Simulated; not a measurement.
Structure of amorphous Hf22O46 on rock-salt TiN (001) (periodic cell): The frame is taken from a snapshot of dynamics held at 1440 K (mean kinetic temperature of the stretch 1504 K), run with the CHGNet potential and a short-range wall. O and N atoms were pushed apart under 1.9 Å during the dynamics, to hinder bonds among them. The film was packed at a set density and make-up, and crystal atoms are held in the hot stages. The stretch lasted under a few ps.

```
Hf11Ti18N18O23
1.0
    9.00904     0.00000     0.00000
    0.00000     9.00904     0.00000
    0.00000     0.00000    19.39950
N Ti Hf O
36 36 22 46
Direct
  0.16543   0.16060   0.02239
  0.17792   0.49848   0.02296
  0.16936   0.82378   0.01816
  0.49829   0.13999   0.02277
  0.51095   0.49539   0.02116
  0.50849   0.82878   0.02186
  0.84025   0.14952   0.02293
  0.84639   0.48322   0.02497
  0.84855   0.83669   0.99579
  0.00396   0.00022   0.12520
  0.00482   0.33565   0.13462
  0.99915   0.67998   0.13271
  0.34680   0.97600   0.10452
  0.34167   0.34796   0.13224
  0.35220   0.66538   0.14055
  0.65650   0.01154   0.12236
  0.65846   0.34609   0.12735
  0.68022   0.68120   0.12902
  0.17694   0.16668   0.24235
  0.16058   0.46002   0.24534
  0.15958   0.83076   0.23665
  0.47725   0.17670   0.23377
  0.51194   0.51435   0.24186
  0.49391   0.83598   0.23964
  0.82925   0.17097   0.24268
  0.83577   0.51588   0.23814
  0.82245   0.84751   0.23000
  0.99601   0.00385   0.33379
  0.01310   0.34463   0.34896
  0.99582   0.69442   0.35972
  0.32140   0.98795   0.34332
  0.34035   0.35000   0.33840
  0.33357   0.66630   0.35572
  0.64713   0.01438   0.34106
  0.69210   0.34495   0.34246
  0.66007   0.68085   0.34025
  0.01840   0.98347   0.02474
  0.99651   0.34072   0.01221
  0.01967   0.66198   0.00368
  0.34618   0.00549   0.00316
  0.32061   0.32533   0.02228
  0.34289   0.67013   0.03717
  0.63931   0.99083   0.01172
  0.67718   0.29171   0.02194
  0.69580   0.68228   0.02840
  0.17300   0.14669   0.12984
  0.16046   0.49163   0.13255
  0.15379   0.83482   0.12910
  0.47610   0.14619   0.12857
  0.52838   0.50865   0.13745
  0.51636   0.81002   0.12870
  0.81930   0.15315   0.12971
  0.84712   0.49576   0.12893
  0.83806   0.82940   0.13369
  0.02619   0.01293   0.23624
  0.97537   0.32318   0.23712
  0.00342   0.67845   0.26010
  0.34166   0.99799   0.23301
  0.34688   0.34977   0.23110
  0.34122   0.66031   0.25041
  0.66482   0.02638   0.23509
  0.68086   0.33126   0.23989
  0.66942   0.65863   0.23059
  0.18819   0.17665   0.34655
  0.15381   0.47301   0.34461
  0.14179   0.87181   0.35645
  0.49078   0.15651   0.34247
  0.49712   0.51165   0.35887
  0.50091   0.83102   0.33594
  0.81981   0.16861   0.34878
  0.81572   0.51191   0.35086
  0.79415   0.84685   0.33491
  0.82919   0.96834   0.73595
  0.18798   0.85603   0.64248
  0.70989   0.37193   0.69558
  0.18414   0.18740   0.86701
  0.25020   0.47920   0.61175
  0.01145   0.30757   0.47234
  0.33915   0.35026   0.74246
  0.01398   0.58354   0.76090
  0.53725   0.51591   0.90965
  0.21256   0.79060   0.88978
  0.82284   0.98058   0.53394
  0.49222   0.70441   0.74067
  0.82141   0.25000   0.84699
  0.51346   0.04917   0.62609
  0.01123   0.69329   0.46701
  0.01847   0.21850   0.62508
  0.81311   0.59018   0.58475
  0.59021   0.31909   0.50745
  0.51557   0.99984   0.83777
  0.32250   0.01379   0.46207
  0.83216   0.83959   0.87935
  0.45312   0.66405   0.52298
  0.65834   0.72813   0.54700
  0.30472   0.29962   0.92342
  0.16183   0.39647   0.80385
  0.68615   0.02135   0.90737
  0.03426   0.99904   0.66617
  0.83808   0.20311   0.69355
  0.49158   0.18952   0.44152
  0.48951   0.48456   0.80535
  0.22100   0.28274   0.66484
  0.95523   0.76979   0.56919
  0.73656   0.92219   0.64018
  0.99148   0.30206   0.91395
  0.89273   0.77044   0.77724
  0.15051   0.87907   0.45689
  0.49032   0.24934   0.66882
  0.71304   0.36621   0.59260
  0.42042   0.41082   0.55276
  0.34453   0.82573   0.81113
  0.93221   0.05641   0.81492
  0.71614   0.66183   0.89885
  0.84889   0.52174   0.47868
  0.65656   0.60220   0.68933
  0.62528   0.88401   0.76056
  0.22701   0.67968   0.55725
  0.65716   0.12602   0.55327
  0.17714   0.20342   0.44168
  0.82106   0.83775   0.45604
  0.35372   0.56590   0.68665
  0.05341   0.95975   0.91980
  0.02354   0.09724   0.54591
  0.04153   0.40186   0.56506
  0.12549   0.48844   0.43866
  0.82379   0.19331   0.45937
  0.34600   0.63126   0.93366
  0.82092   0.43723   0.78558
  0.38059   0.14374   0.79670
  0.67961   0.32269   0.91737
  0.31372   0.03357   0.57964
  0.32551   0.02834   0.90230
  0.14630   0.72396   0.72178
  0.45681   0.82231   0.45067
  0.39756   0.84422   0.66876
  0.55332   0.53899   0.45789
  0.06630   0.65769   0.87052
  0.66882   0.13925   0.78288
  0.90824   0.52265   0.66622
```

Calculation: PBE, scalar-relativistic without spin-orbit coupling (plane waves to 420 eV, PAW). Sampling: a 2×2×1 Γ-centred mesh; Fermi-Dirac width 0.1 eV; no spin polarisation.

What static pressure (without the ions' kinetic part) does the frame have on this sampling and cutoff?

6.98 GPa

Give the forces on the atoms.


```csv
atom,Fx,Fy,Fz
N1,0.40,0.04,0.33
N2,-1.31,-0.33,0.40
N3,1.28,-1.26,-0.18
N4,0.17,4.01,-1.20
N5,0.62,0.07,-0.15
N6,-0.33,-1.10,-1.04
N7,-0.67,0.96,0.24
N8,-0.54,1.63,-0.69
N9,-0.40,-1.37,1.01
N10,-1.04,-0.39,1.47
N11,-0.20,-1.12,-1.53
N12,0.43,-2.18,-0.80
N13,-1.84,0.79,4.17
N14,-0.60,-1.24,-1.95
N15,-1.84,-0.59,-0.90
N16,0.55,-1.77,0.49
N17,2.13,-2.97,-0.06
N18,1.26,-3.19,-0.40
N19,-0.48,0.57,-1.28
N20,-0.13,4.11,-2.22
N21,0.93,0.23,1.15
N22,3.17,-1.02,0.70
N23,-1.12,-2.04,0.82
N24,0.89,-0.59,-1.90
N25,0.54,-1.83,-0.98
N26,0.66,-1.59,1.07
N27,0.65,-0.57,2.70
N28,-1.31,1.64,2.37
N29,-5.49,-4.48,0.08
N30,-0.99,-0.94,-0.63
N31,1.85,2.02,1.38
N32,0.29,-1.09,1.35
N33,0.72,-0.75,-1.80
N34,1.53,-1.23,0.70
N35,-2.48,-0.70,1.30
N36,0.08,-1.49,0.69
Ti37,-1.29,1.95,-2.66
Ti38,0.97,-1.44,0.37
Ti39,-0.89,-1.09,2.25
Ti40,-1.90,-1.21,1.58
Ti41,0.35,0.33,0.63
Ti42,-0.18,-1.22,-2.43
Ti43,4.66,-0.62,0.54
Ti44,-0.41,2.31,-0.01
Ti45,-0.54,-1.76,-2.18
Ti46,0.04,1.81,-0.29
Ti47,0.80,1.23,0.61
Ti48,1.99,-0.71,0.26
Ti49,1.23,1.37,-0.20
Ti50,-2.00,-0.51,-2.72
Ti51,-2.46,4.46,1.02
Ti52,1.92,1.58,0.11
Ti53,-0.89,1.60,0.12
Ti54,1.05,1.64,-0.97
Ti55,-2.29,-1.21,-1.75
Ti56,2.63,2.23,0.72
Ti57,-0.26,-0.60,-3.58
Ti58,-2.21,-0.52,0.50
Ti59,-0.57,-0.71,1.70
Ti60,-1.89,0.92,-2.14
Ti61,-0.87,-1.51,-0.62
Ti62,-2.33,1.91,-0.83
Ti63,0.79,1.95,1.78
Ti64,-1.20,0.06,-2.81
Ti65,4.94,4.04,0.33
Ti66,0.80,-2.67,-1.84
Ti67,-0.57,1.90,-0.79
Ti68,-0.51,0.39,-0.94
Ti69,-1.04,0.73,3.42
Ti70,0.69,-0.27,0.19
Ti71,1.39,1.83,-0.50
Ti72,2.95,0.39,1.88
Hf73,-0.35,1.39,-3.50
Hf74,-1.67,-1.23,-2.42
Hf75,-2.41,1.45,1.80
Hf76,-1.51,-0.10,1.20
Hf77,-1.23,0.02,-4.15
Hf78,-2.29,1.89,-1.21
Hf79,2.81,-0.55,4.18
Hf80,-2.18,-1.41,2.34
Hf81,0.05,-0.42,0.46
Hf82,2.37,2.75,2.50
Hf83,0.39,-2.51,-0.35
Hf84,0.75,-1.02,0.09
Hf85,-0.64,0.53,0.26
Hf86,1.08,-0.83,1.19
Hf87,0.28,-0.16,-0.49
Hf88,-0.71,-0.82,4.06
Hf89,-1.92,1.69,-2.59
Hf90,1.95,1.22,-2.41
Hf91,-0.56,1.19,-0.70
Hf92,1.16,-0.01,0.04
Hf93,2.80,1.22,2.73
Hf94,2.25,1.92,-2.01
O95,-1.98,-0.38,1.63
O96,1.80,2.18,-0.04
O97,-0.07,-0.66,-1.81
O98,-0.16,-1.63,-0.56
O99,0.16,0.50,1.57
O100,3.14,-1.00,-1.79
O101,-1.01,-1.20,1.04
O102,-0.47,0.49,-1.03
O103,-2.52,-0.34,-1.23
O104,0.40,0.07,0.42
O105,-0.86,1.83,-1.09
O106,0.48,-0.78,-0.92
O107,-0.62,-0.02,0.62
O108,-0.59,-0.45,0.55
O109,1.63,-0.19,0.83
O110,1.30,2.17,-0.33
O111,-2.45,1.32,1.53
O112,2.47,-0.45,-0.81
O113,1.15,1.08,1.07
O114,-2.36,-0.80,0.28
O115,0.19,-0.43,0.45
O116,-0.96,-0.23,-0.59
O117,-1.22,-1.45,1.55
O118,0.65,-0.11,1.31
O119,-2.31,-2.06,0.88
O120,3.11,-2.87,1.17
O121,0.91,1.34,-0.88
O122,0.14,-2.00,0.60
O123,-0.24,-0.28,-1.96
O124,-1.31,0.13,-1.40
O125,1.12,0.21,1.26
O126,0.81,2.30,3.15
O127,-0.78,-0.72,-0.79
O128,0.71,1.06,-1.92
O129,0.69,-1.10,0.90
O130,-2.48,3.12,-1.89
O131,-1.48,0.97,0.15
O132,0.77,-0.49,-1.18
O133,0.93,-2.46,1.34
O134,0.37,0.54,-1.56
O135,-0.72,1.55,1.53
O136,2.03,1.15,-0.08
O137,-0.18,-2.48,-1.64
O138,-3.60,-2.03,-0.70
O139,-0.41,0.85,0.47
O140,3.08,-1.30,3.42
```
(forces in eV/Å)
